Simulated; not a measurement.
Consider a 16-atom cell of (Ga,Zn)(P,S) started in the zinc blende structure, site fractions Ga 0.500, Zn 0.500, P 0.500, S 0.500, short-range order -0.17 among the nearest mixed sites of the first mixed sublattice (0 is random, a negative value favours unlike neighbours), space group P1 at the end. Its start:

```
CELL_PARAMETERS angstrom
     -0.00645     5.50317     5.50486
      5.50151    -0.00305     5.50146
      5.49606     5.49433     0.00239
ATOMIC_POSITIONS crystal
  Ga 0.01634 0.97931 0.99619
  Ga 0.00264 0.99256 0.50716
  Zn 0.00804 0.50729 0.99324
  Zn 0.01027 0.50054 0.49265
  Zn 0.49912 0.00323 0.99615
  Ga 0.49315 0.00512 0.50821
  Zn 0.49044 0.50569 0.00136
  Ga 0.48953 0.49922 0.50059
  S  0.11996 0.12347 0.12765
  P  0.12397 0.12913 0.62208
  P  0.12681 0.62379 0.12689
  P  0.12389 0.62678 0.62336
  S  0.62624 0.12174 0.13090
  P  0.62789 0.12494 0.62463
  S  0.62414 0.62405 0.13074
  S  0.61756 0.63315 0.61820
```

The mixing enthalpy is taken against the end members in the zinc blende type, relaxed in the same cell and mesh.

Methods: PBE (plane waves to 420 eV, PAW); HSE06 (plane waves to 420 eV, PAW). Geometries and values that name no level are of the first. Scalar-relativistic, without spin–orbit coupling; PBE gaps are too small against experiment. Its k-point mesh 4×4×4, Fermi–Dirac width 0.01 eV. HSE06 ran on meshes of its own (3×3×3); its edges and gaps are taken over the mesh and over extra points off it, mostly where PBE has its edges.

```csv
end member,weight,volume per atom (Å³),PBE gap (eV)
GaP,0.500,20.88,1.57
ZnS,0.500,20.19,2.01
```

Q: Predict the alloy's volume, bond lengths, mixing enthalpy and gap.

A: 
- volume per atom = 20.71 Å³
- Ga–P bonds (within 1.22 times the sum of covalent radii) = 2.355 Å on average, from 2.294 to 2.385 (9)
- S–Zn bonds (within 1.22 times the sum of covalent radii) = 2.425 Å on average, from 2.379 to 2.458 (9)
- Ga–S bonds (within 1.22 times the sum of covalent radii) = 2.413 Å on average, from 2.373 to 2.446 (7)
- P–Zn bonds (within 1.22 times the sum of covalent radii) = 2.324 Å on average, from 2.293 to 2.368 (7)
- mixing enthalpy per site of the first mixed sublattice = 144 meV
- departure of the mean lattice parameter from Vegard's line = +0.3 %
- PBE gap over the mesh and listed points off it = 0.66 eV
- HSE06 gap (3×3×3 mesh) = 1.55 eV
